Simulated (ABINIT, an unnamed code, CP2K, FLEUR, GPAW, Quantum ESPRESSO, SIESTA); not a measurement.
CaGaN (P4/nmm, 6 atoms in the cell) computed with different codes at matched settings

Self-consistent single point.

```
CaGaN
1.0
    3.57006     0.00000     0.00000
    0.00000     3.57006     0.00000
    0.00000     0.00000     7.51493
Ca Ga N
2 2 2
Direct
  0.50000   0.00000   0.64921
  0.00000   0.50000   0.35079
  0.00000   0.50000   0.91869
  0.50000   0.00000   0.08131
  0.00000   0.50000   0.67284
  0.50000   0.00000   0.32716
```

All programs got the same cell, k-point mesh and kind of occupations (in the unnamed code's words: kpoints.mp_grid.grid = 8 8 4; scf.occupations.method = gaussian; scf.occupations.width = 0.136 eV); potentials, basis and cutoffs are each program's usual ones.

```
code                                                                                                                                 model  pressure (GPa)  largest force (eV/Å)  k-points           cutoff
----------------  ------------------------------------------------------------------------------------------------------------------------  --------------  --------------------  --------  ---------------
ABINIT                                                                                                  LDA (PW92), PAW (JTH v2.0 LDA PAW)           -5.64                 0.214        45           707 eV
CP2K                                                  LDA (Pade form), GPW, DZVP-MOLOPT-SR-GTH basis, GTH-PADE potentials (GTH_POTENTIALS)           -4.41                 0.125       132      grid 600 Ry
unnamed                                                                                                LDA (PW92), PAW files made with PBE           -5.71                 0.213        45           420 eV
SIESTA            LDA PW92, numerical atomic orbitals TZP, PseudoDojo LDA standard norm-conserving potentials (rewritten from UPF to PSML)           -0.20                 0.576       150      grid 300 Ry
Quantum ESPRESSO                                                                       LDA (PZ), GBRV 1.5 ultrasoft (LDA) pseudopotentials           -5.51                 0.155        45            50 Ry
GPAW                                                                         LDA (Perdew-Wang 92), GPAW PAW datasets LDA (gpaw-data 1.0.1)               –                 0.814        45           950 eV
FLEUR                                                     LDA (Vosko-Wilk-Nusair), all-electron FLAPW (FLEUR), scalar-relativistic valence               –                 0.176        45  Kmax 4.8 1/bohr
```

Size of the force on each atom (eV/Å):

```csv
code,Ca1,Ca2,Ga3,Ga4,N5,N6
ABINIT,0.119,0.119,0.214,0.214,0.025,0.025
CP2K,0.023,0.023,0.021,0.021,0.125,0.125
unnamed code,0.121,0.121,0.213,0.213,0.025,0.025
SIESTA,0.576,0.576,0.241,0.241,0.237,0.237
Quantum ESPRESSO,0.121,0.121,0.155,0.155,0.030,0.030
GPAW,0.114,0.114,0.626,0.626,0.814,0.814
FLEUR,0.118,0.118,0.176,0.176,0.007,0.007
```

A dash marks a value that a program does not give, or that is left out as unsure.

No clean gap comes from ABINIT, CP2K, the unnamed code, SIESTA, Quantum ESPRESSO and GPAW: levels at the Fermi energy touch, overlap or are partly filled at this smearing.

The spread over the programs that give each value: pressure within 5.51 GPa; largest force within 0.689 eV/Å.

The starting cell comes from a database of computed structures (which also holds hypothetical and non-ambient phases and stackings), without a prior relaxation at this level. On the unnamed code's run: In the base run, with a pressure of about -6 GPa the cell is away from its equilibrium volume at this level. The run gives no clean gap (levels at the Fermi energy touch, overlap or are partly filled at this smearing), which alone does not show that the compound is a metal.

**Question.** Why do the programs differ, and what cannot be compared?

**Answer.** Differences of this kind can come from the potentials, where these differ, and from what each basis and cutoff leave unconverged. The valence holds different numbers of electrons (ABINIT 56, CP2K 56, the unnamed code 56, SIESTA 56, Quantum ESPRESSO 68, GPAW 36, FLEUR 56). GPAW's Ga dataset keeps the 3d shell in the frozen core, where the others treat it as valence. Its forces on Ga and N (0.626 and 0.814 eV/Å) stand far from those of the other plane-wave codes and set the upper end of the force spread; the frozen 3d shell may be behind it, which these runs do not show. The zero of total energies and Fermi levels follows the potentials and each program's conventions, so they are not compared here. CP2K and SIESTA use small atom-centred bases, whose incompleteness enters pressures, forces and empty levels differently from a plane-wave cutoff. FLEUR treats all electrons, but the usual bases taken here (sphere radii, linearisation, local orbitals, empty states) were not tested for convergence, so the values are no reference for the others. The unnamed code's pressure is given at a fixed set of plane waves, as the other plane-wave codes print theirs; with its correction for the finite basis it is -5.54 GPa. The pressure of GPAW is left out: its cutoff lies under the one at which its stress was checked. The pressure of SIESTA (cutoff grid 300 Ry) stands apart; its basis, cutoff or potentials may be behind it, which these runs do not show. The same LDA comes in different parametrisations, which differ slightly. The programs reduce the same mesh by symmetry to different extents, which changes the work and not the result.

Keys are those of the unnamed code.
